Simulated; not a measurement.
# CaSe: energy against volume

CaSe (rock salt, Fm-3m, 26.436 Å³/atom at rest, cube axes along x, y and z) under an equal strain ε along all three axes. PBE in a plane-wave DFT program (PAW, default set), 420 eV, 10×10×10 Γ-centred mesh, Fermi-Dirac smearing 0.05 eV; ions are relaxed within the symmetry of each cell.

Here V stands for volume and E for E less E0.

```csv
volume (Å³/atom),E less E0 (meV/atom),pressure (GPa)
24.881,15.18,3.29
25.264,8.41,2.39
25.651,3.69,1.54
26.041,0.91,0.75
26.436,0.00,0.00
26.835,0.86,-0.69
27.237,3.43,-1.34
27.644,7.60,-1.95
28.054,13.33,-2.51
28.887,?,?
```

**Question.** Using the third-order Birch-Murnaghan form, a cubic in V^(-2/3), estimate the missing E at V = 28.887 from the other rows, showing the fit.

**Answer.** With u = V^(-2/3) - 0.1127, the rows have u = 0.0046333, 0.0034445, 0.0022733, 0.0011225, -0.0000141, -0.0011339, -0.0022344, -0.0033213, -0.0043896. Least squares gives E = -0.001 + 30.2·u + 699613·u² + 221100·u³. Residuals (row less fit): 0.000, -0.003, 0.004, -0.005, 0.001, -0.004, 0.008, -0.008, 0.002; standard error 0.006 (degrees of freedom: 5). Its minimum lies at u = -0.0000216, so V0 = (0.1126784)^(-3/2) = 26.44. There d²E/du² = 1399000 and d³E/du³ = 1327000, so B0 = (4/9) × 26.44^(-7/3) × 1399000 × 0.160218 = 47.8 GPa (the last factor turns the table's units into GPa). At the withheld row, u = -0.0064819, so E = -0.001 + 30.2 × (-0.0064819) + 699613 × (-0.0064819)² + 221100 × (-0.0064819)³ = 29.137 meV/atom. The calculation gives 29.12 meV/atom, 0.017 meV/atom below the prediction (0.1 % of the range of E in the table). The row lies outside the fitted rows, so this is an extrapolation. From the scatter of the fitted rows alone, a prediction at this place has a standard error of 0.025 meV/atom, so the miss is 0.7 times that.

Other structures, which can take over under pressure, weren't tried. Rows are the converged runs of the series near zero and its far end; series whose fitted rows scatter by over a few per cent of the range, as at a crossing or softening among them, aren't shown in this form.
